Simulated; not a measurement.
**What x(Pd) = 0.5, 6 atoms, P-3m1 does to PbI2**

The parent structure is PbI2 in the CdI2 type structure (space group P-3m1, No. 164; a = 4.559 Å, c = 6.973 Å).

The other end (x = 1) is PdI2 in the CdI2 type structure (space group P-3m1, No. 164; a hypothetical phase, not in the database extracts checked; layered, stacked along the Cartesian z axis): 27.52 Å³/atom, gap zero; this end may not be an ambient phase.

One thing is altered: a fraction x = 0.5 of the Pb sites is given to Pd, ordered in a cell of 6 atoms (starting symmetry P-3m1) and fully relaxed.

All numbers come from Kohn–Sham DFT with the PBE-D3(BJ) functional, run with PAW and 420 eV plane waves, scalar-relativistic without spin-orbit coupling, earlier PAW set. Γ-centred 13×13×4 mesh, Fermi–Dirac width 0.05 eV, for the changed cell.

The volume per atom decreases by 6.91 Å³, from 41.84 Å³ to 34.93 Å³ and the density goes up by 0.41 g/cm³ (6.10 g/cm³ → 6.51 g/cm³). The shortest interatomic distance drops by 0.383 Å, from 3.240 Å to 2.857 Å and the band gap goes from 2.19 eV to zero. The magnetic state becomes ferromagnetic (base: not spin-polarised) and the largest site moment goes from zero to 0.83 μB. The mixing energy comes out as +0.06 eV/atom (to 0.01 eV only: unlike meshes or grids) (against an end that may be hypothetical) and the deviation of the volume from the linear (Vegard-type) interpolation comes out as +0.7 %. The mean first-shell distances comes out as Pb–I 3.202 Å (end compound 3.240 Å), Pd–I 2.857 Å (end compound 2.807 Å).

Final structure:

```xyz
6
Lattice="4.2497 0.0000 0.0000 -2.1249 3.6804 0.0000 0.0000 0.0000 13.3999" Properties=species:S:1:pos:R:3 pbc="T T T"
Pd     0.0000     0.0000     0.0000
Pb     0.0000     0.0000     6.6999
I      0.0000     2.4536     1.4643
I      0.0000     2.4536     8.7580
I      2.1249     1.2268     4.6419
I      2.1249     1.2268    11.9355
```

Other magnetic orders, which the real material may have, were not ruled out. These are small ordered cells, not random alloys; other orderings at the same x differ. Spin-orbit coupling, missing from the scalar runs, can matter with I and Pb. No phonon test of stability was made. Spin-polarised in the final run: PdPbI4; the other runs are not. PdI2 has a high density of states at the Fermi level and may be magnetic at this level.
